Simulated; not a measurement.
# SnSe2: response to strain

Consider SnSe$_{2}$ in the CdI2 type structure (space group P-3m1, No. 164; a = 3.8402 Å, c = 6.0066 Å; layered, stacked along the Cartesian z axis). Axes: x lies along a and z along c of the hexagonal cell.

Strains are applied to the cell and any free atomic positions relax; under biaxial strain the out-of-plane vector relaxes too.

Level of theory: PBE-D3(BJ) (plane waves to 420 eV, PAW, no spin-orbit coupling).

Notes on the quantities. pressure: mean of the normal stresses, compression positive. gap character: the base and the strained runs use different settings of the hexagonal cell, so k = (0, 0.400, 1/3) in the base and k = (0, 0.400, -1/3) under strain are equivalent points, and the change of sign is no shift of the band edge. Edges are the extrema among the points of a 10 × 10 × 6 mesh and a band path, so their positions, and slightly the gaps, depend on that sampling.

```json
[
 {"variant": "base", "pressure": "0.00 GPa", "band gap": "0.36 eV", "ratio −ε⊥/ε∥": "–", "gap character": "indirect, K–Γ (79 % along) → k = (0, 0.400, 1/3) in the run's primitive reciprocal basis"},
 {"variant": "biaxial strain −3.00 %, plane normal [001], relaxed out of plane", "pressure": "2.59 GPa", "band gap": "0.43 eV", "ratio −ε⊥/ε∥": "1.00", "gap character": "indirect, k = (0, 0.100, 0.167) in the run's primitive reciprocal basis → k = (0, -1/2, 1/3) in the run's primitive reciprocal basis"},
 {"variant": "biaxial strain −2.50 %, plane normal [001], relaxed out of plane", "pressure": "2.10 GPa", "band gap": "0.46 eV", "ratio −ε⊥/ε∥": "1.02", "gap character": "indirect, k = (0, 0.100, 0.167) in the run's primitive reciprocal basis → k = (0, -1/2, 1/3) in the run's primitive reciprocal basis"},
 {"variant": "biaxial strain −2.00 %, plane normal [001], relaxed out of plane", "pressure": "1.64 GPa", "band gap": "0.49 eV", "ratio −ε⊥/ε∥": "1.05", "gap character": "indirect, k = (0, 0.100, 0.167) in the run's primitive reciprocal basis → k = (0, 0.400, -1/3) in the run's primitive reciprocal basis"},
 {"variant": "biaxial strain −1.50 %, plane normal [001], relaxed out of plane", "pressure": "1.20 GPa", "band gap": "0.49 eV", "ratio −ε⊥/ε∥": "1.07", "gap character": "indirect, K–Γ (79 % along) → k = (0, 0.400, -1/3) in the run's primitive reciprocal basis"},
 {"variant": "biaxial strain −0.50 %, plane normal [001], relaxed out of plane", "pressure": "0.38 GPa", "band gap": "0.41 eV", "ratio −ε⊥/ε∥": "–", "gap character": "indirect, K–Γ (79 % along) → k = (0, 0.400, -1/3) in the run's primitive reciprocal basis"},
 {"variant": "biaxial strain +0.50 %, plane normal [001], relaxed out of plane", "pressure": "-0.36 GPa", "band gap": "0.31 eV", "ratio −ε⊥/ε∥": "–", "gap character": "indirect, K–Γ (79 % along) → k = (0, 0.400, -1/3) in the run's primitive reciprocal basis"},
 {"variant": "biaxial strain +1.00 %, plane normal [001], relaxed out of plane", "pressure": "-0.70 GPa", "band gap": "0.27 eV", "ratio −ε⊥/ε∥": "1.18", "gap character": "indirect, K–Γ (79 % along) → k = (0, 0.400, -1/3) in the run's primitive reciprocal basis"},
 {"variant": "biaxial strain +1.50 %, plane normal [001], relaxed out of plane", "pressure": "-1.01 GPa", "band gap": "0.21 eV", "ratio −ε⊥/ε∥": "1.26", "gap character": "indirect, K–Γ (79 % along) → k = (0, 0.400, -1/3) in the run's primitive reciprocal basis"},
 {"variant": "biaxial strain +2.50 %, plane normal [001], relaxed out of plane", "pressure": "-1.56 GPa", "band gap": "0.10 eV", "ratio −ε⊥/ε∥": "1.36", "gap character": "indirect, K–Γ (79 % along) → k = (0, 0.400, -1/3) in the run's primitive reciprocal basis"}
]
```

Gaps are Kohn–Sham eigenvalue differences; semilocal functionals usually give less than the measured gap. Stability against distortions was not tested. A zero or small gap of SnSe2 under biaxial strain +1.00 %, plane normal [001], relaxed out of plane, SnSe2 under biaxial strain +1.50 %, plane normal [001], relaxed out of plane and SnSe2 under biaxial strain +2.50 %, plane normal [001], relaxed out of plane can be the functional's error rather than a property of the material.

The program is a first-principles code.
